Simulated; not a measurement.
A short convergence ladder for KNbO3 (Amm2, 5 atoms in the cell)

```
CELL_PARAMETERS angstrom
      4.01838     0.00000     0.00000
      0.00000     2.88219     2.89245
      0.00000    -2.88219     2.89245
ATOMIC_POSITIONS crystal
  K  0.50000 0.52059 0.52059
  Nb 0.00000 0.99964 0.99964
  O  0.00000 0.53341 0.02871
  O  0.00000 0.02871 0.53341
  O  0.50000 0.03430 0.03430
```

Base method: PBEsol, default PAW files made with PBE (plane waves).

Base settings: basis.ecutwfc = 30.9 Ry; kpoints.mp_grid.grid = 6 6 6; hamiltonian.xc = pbesol; hamiltonian.pseudopotentials = {kind: paw} (the program's default PAW files); scf.occupations.method = fixed.

**The width of Fermi-Dirac smearing**

In this ladder: scf.occupations.method = fermi_dirac.

The mesh stays at the base's, so the ladder's end is converged at best in this setting alone.

Only quantities that move along the ladder and can be compared are tabulated.

```tsv
scf.occupations.width	free energy less the last step's (meV/atom)	pressure (GPa)	largest difference of a force vector from the last step's (eV/Å)
0.0735 Ry	-264.51	0.63	1.763
0.0367 Ry	-21.62	-5.94	0.407
0.0147 Ry	-0.13	-7.01	0.008
0.0073 Ry	0.00	-7.02	0.000
0.0015 Ry	0.00	-7.02	0.000
```

Widest scf.occupations.width that holds the forces within 0.01 eV/Å of the last step, with all finer ones: 0.0147 Ry; the step before is off by 0.41 eV/Å.

Widest scf.occupations.width that holds the pressure within 0.5 GPa of the last step, with all finer ones: 0.0147 Ry; the step before is off by 1.1 GPa.

Widest scf.occupations.width that holds the free energy within 1 meV/atom of the last step, with all finer ones: 0.0147 Ry; the step before is off by 22 meV/atom.

On the base run: the starting cell comes from a database of computed structures (which also holds hypothetical and non-ambient phases and stackings), without a prior relaxation at this level. Its lattice was rescaled by up to half a per cent. One atom was moved a little off its site on purpose. In the base run, with a pressure of about -7 GPa the cell is away from its equilibrium volume at this level. The program's pressure includes its estimate of the finite-basis (Pulay) stress.

Keys are those of the program.
